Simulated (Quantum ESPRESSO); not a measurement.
Quantum ESPRESSO run on MnS (Fm-3m, 2 atoms in the cell): self-consistent single point.

Method: PBEsol, SSSP 1.1.2 efficiency (PBE) pseudopotentials (plane waves; Quantum ESPRESSO).

```yaml
crystal:
  lattice:
    - [0.00000, 2.48025, 2.48025]
    - [2.48025, 0.00000, 2.48025]
    - [2.48025, 2.48025, 0.00000]
  atoms:
    - { symbol: S, position: [0.00000, 0.00000, 0.00000] }
    - { symbol: Mn, position: [0.50000, 0.50000, 0.50000], spin: 4.0 }
```
(The spins are starting values, not results.)

Reference input (self-consistent single point, DFT, PBE, plane waves, SSSP 1.1.2 efficiency (PBE) pseudopotentials): ecutwfc = 50 Ry; ecutrho = 400 Ry; occupations = smearing; smearing = gaussian; degauss = 0.0147 Ry; nspin = 2; potentials = {S: s_pbe_v1.4.uspp.F.UPF, Mn: mn_pbe_v1.5.uspp.F.UPF}; K_POINTS = automatic 9 9 9 0 0 0; conv_thr = 1e-09 Ry; mixing_beta = 0.4. This run's input differs from it in these lines:

```diff
@@ -19,2 +19,3 @@
   starting_magnetization(2) = 0.267,
+  input_dft = 'pbesol',
 /
```

The program printed (abridged):

```
     Self-consistent Calculation

     iteration #  1     ecut=    50.00 Ry     beta= 0.40

     total energy              =    -234.71800854 Ry
     estimated scf accuracy    <       0.77025927 Ry

     total magnetization       =     3.86 Bohr mag/cell
     absolute magnetization    =     3.86 Bohr mag/cell

     iteration #  2     ecut=    50.00 Ry     beta= 0.40

     total energy              =    -234.87922677 Ry
     estimated scf accuracy    <       0.61449385 Ry

     total magnetization       =     3.54 Bohr mag/cell
     absolute magnetization    =     3.54 Bohr mag/cell

     iteration #  3     ecut=    50.00 Ry     beta= 0.40

   [... lines left out ...]
     absolute magnetization    =     4.06 Bohr mag/cell

   [... 7 blocks of this kind left out ...]

     iteration # 11     ecut=    50.00 Ry     beta= 0.40

     total energy              =    -235.00030186 Ry
     estimated scf accuracy    <       0.00000002 Ry

     total magnetization       =     4.13 Bohr mag/cell
     absolute magnetization    =     4.14 Bohr mag/cell

     iteration # 12     ecut=    50.00 Ry     beta= 0.40

     Magnetic moment per site  (integrated on atomic sphere of radius R)
     atom   1 (R=0.292)  charge=  4.3741  magn=  0.0938
     atom   2 (R=0.292)  charge= 13.1159  magn=  3.7083
     End of self-consistent calculation

     the Fermi energy is    12.4911 ev

!    total energy              =    -235.00030188 Ry
     estimated scf accuracy    <          8.8E-10 Ry
     smearing contrib. (-TS)   =      -0.00195331 Ry
     internal energy E=F+TS    =    -234.99834857 Ry

     total magnetization       =     4.13 Bohr mag/cell
     absolute magnetization    =     4.14 Bohr mag/cell

     convergence has been achieved in  12 iterations

     Forces acting on atoms (cartesian axes, Ry/au):

     atom    1 type  1   force =     0.00000000    0.00000000    0.00000000
     atom    2 type  2   force =     0.00000000    0.00000000    0.00000000

     Total force =     0.000000     Total SCF correction =     0.000000

          total   stress  (Ry/bohr**3)                   (kbar)     P=      -12.32
  -0.00008374  -0.00000000  -0.00000000          -12.32       -0.00       -0.00
  -0.00000000  -0.00008374  -0.00000000           -0.00      -12.32       -0.00
  -0.00000000  -0.00000000  -0.00008374           -0.00       -0.00      -12.32

   JOB DONE.
```

The run converged in 12 iterations. Against the reference run the pressure goes from 4.72 to -1.23 GPa and the size of the net moment moves little (2.09 to 2.06 μB/atom).

The starting cell was generated: these elements placed on a structure prototype, without a prior relaxation; it need not be a known phase or ordering of this composition. Its lattice was rescaled by a random factor within 2.5 % of one. With one magnetic atom in the cell only a parallel order is possible.

Cost on one core of a shared machine: roughly 30 s.
